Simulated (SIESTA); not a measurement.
## Refining one setting for Na2Hf2O5 (P1, 9 atoms in the cell)

```
CELL_PARAMETERS angstrom
      3.94986     0.00000     0.00000
      0.00000     3.94986     0.00000
      0.00000     0.00000     7.94835
ATOMIC_POSITIONS crystal
  Na 0.99846 0.99970 0.99847
  Na 0.99280 0.99750 0.49821
  Hf 0.49678 0.49817 0.25189
  Hf 0.50272 0.49423 0.74937
  O  0.50034 0.00209 0.19665
  O  0.50094 0.00238 0.80271
  O  0.00228 0.50042 0.19995
  O  0.00359 0.49950 0.80466
  O  0.50208 0.50601 0.49808
```

Method of the run: GGA PBEsol, numerical atomic orbitals DZP, PseudoDojo PBEsol standard norm-conserving potentials (rewritten from UPF to PSML) (SIESTA 5.4.2).

The starting cell comes from a database of computed structures (which also holds hypothetical and non-ambient phases and stackings), without a prior relaxation at this level. Its atoms were displaced at random from the sites of space group no. 123. Spin-orbit coupling is off. Values carry the incompleteness of an atom-centred basis.

Held fixed: XC.functional = GGA; XC.authors = PBEsol; potentials = PseudoDojo PBEsol standard; PAO.BasisSize = DZP; PAO.EnergyShift = 0.01 Ry; MeshCutoff = 400 Ry; OccupationFunction = MP; OccupationMPOrder = 0; ElectronicTemperature = 20 meV; MaxSCFIterations = 150; SCF.Mixer.Method = Broyden; SCF.Mixer.Weight = 0.25; SCF.Mixer.History = 8; SCF.DM.Tolerance = 1.0E-05.

The k-mesh (kgrid.MonkhorstPack) was refined from run 1 to run 9, over 4 4 2, 5 5 3, 6 6 3, 7 7 4, 8 8 4, 9 9 5, 11 11 6, 13 13 7, 16 16 8; energies are per atom, relative to the last run.

| run | ΔF (meV/atom) | pressure (GPa) | largest force (eV/Å) | gap on the mesh (eV) | k-points |
|---|---|---|---|---|---|
| 1 | 0.14 | 0.45 | 0.854 | 1.906 | 23 |
| 2 | 0.17 | 0.44 | 0.854 | 2.062 | 38 |
| 3 | 0.05 | 0.43 | 0.854 | 1.906 | 60 |
| 4 | 0.01 | 0.43 | 0.854 | 1.988 | 102 |
| 5 | 0.00 | 0.43 | 0.854 | 1.906 | 150 |
| 6 | 0.00 | 0.43 | 0.854 | 1.956 | 203 |
| 7 | 0.00 | 0.43 | 0.854 | 1.940 | 369 |
| 8 | 0.00 | 0.43 | 0.854 | 1.931 | 592 |
| 9 | 0.00 | 0.43 | 0.854 | 1.906 | 1100 |
